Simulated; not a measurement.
A periodic cell of BN (wurtzite, the less common polytype) whose third vector is tilted, so that it holds one planar fault; atoms relaxed along the normal.

```
CELL_PARAMETERS angstrom
      2.55453     0.00000     0.00000
      1.27726     4.76878     0.00000
      1.06439     1.32716    15.67859
ATOMIC_POSITIONS crystal
  B  0.60918 0.02741 0.90507
  N  0.07919 0.03736 0.96510
  B  0.33105 0.31350 0.02927
  N  0.34563 0.49999 0.97050
  B  0.59797 0.77662 0.03292
  N  0.06669 0.78527 0.09761
  B  0.90655 0.06609 0.14497
  N  0.32833 0.24309 0.12030
  B  0.16886 0.52458 0.16525
  N  0.64002 0.53568 0.22113
  B  0.48017 0.81680 0.26744
  N  0.90224 0.99408 0.24173
  B  0.74233 0.27514 0.28824
  N  0.21357 0.28632 0.34384
  B  0.05369 0.56741 0.39025
  N  0.47580 0.74473 0.36441
  B  0.31592 0.02581 0.41082
  N  0.78715 0.03698 0.46647
  B  0.62724 0.31804 0.51296
  N  0.04934 0.49536 0.48716
  B  0.88948 0.77646 0.53349
  N  0.36070 0.78762 0.58916
  B  0.20081 0.06869 0.63564
  N  0.62290 0.24600 0.60983
  B  0.46303 0.52710 0.65621
  N  0.93423 0.53824 0.71196
  B  0.77444 0.81941 0.75804
  N  0.19649 0.99668 0.73239
  B  0.03649 0.27764 0.77927
  N  0.50767 0.28876 0.83507
  B  0.34850 0.57056 0.87893
  N  0.77020 0.74747 0.85455
```

k-points: Γ-centred 11×6×2 mesh; occupations: Fermi-Dirac, 0.050 eV; spin polarisation not allowed. No spin-orbit coupling.

Q: By how much is the crystal slipped, and what fault energy does PBE give against the unslipped cell?

A: On the pyramidal I {10-11} plane the upper crystal moved by 5/12 of 1/3<11-20>, a shift of (1.06, 0.00) Å; the fault energy is 11600 mJ/m² at the held height of the stack.
